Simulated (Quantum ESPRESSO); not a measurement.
Quantum ESPRESSO is run on SnAs (Fm-3m, 2 atoms in the cell), and the run fails. The aim is a self-consistent single point with DFT, LDA (PZ), plane waves, GBRV 1.5 ultrasoft (LDA) pseudopotentials.

Cell that was meant: a = 4.0171 Å, b = 4.0171 Å, c = 4.0171 Å, α = 60.00°, β = 60.00°, γ = 60.00°.

Part of the input:

```fortran
    occupations = 'smearing',
    smearing = 'methfessel-paxton',
    degauss = 0.0036749,
    nbnd = 8,
/
&ELECTRONS
    conv_thr = 1.0d-10,
```

Output, abridged:

```
 %%%%%%%%%%%%%%%%%%%%%%%%%%%%%%%%%%%%%%%%%%%%%%%%%%%%%%%%%%%%%%%%%%%%%%%%%%%%%%
     Error in routine setup (1):
     too few bands
 %%%%%%%%%%%%%%%%%%%%%%%%%%%%%%%%%%%%%%%%%%%%%%%%%%%%%%%%%%%%%%%%%%%%%%%%%%%%%%

     stopping ...
```

Problem. From the messages shown, name the fault and mend the input.

Solution. The fault is too few bands; here the program stops on it instead of giving results. To fix it, raise the band count or leave it to the default. The program stopped before any SCF iteration.

The sound input it was made from differs as follows (other fixes are possible):
```diff
-    nbnd = 8,
```

With that input, the run converged in 13 iterations: free energy E − TS -2703.6081 eV; Fermi level (on the code's own zero) 9.77 eV; pressure -0.29 GPa (DFT, LDA (PZ), plane waves, GBRV 1.5 ultrasoft (LDA) pseudopotentials).

On the sound input: the starting cell comes from a database of published, mostly measured structures (it also holds non-ambient and calculated ones), without a prior relaxation at this level.
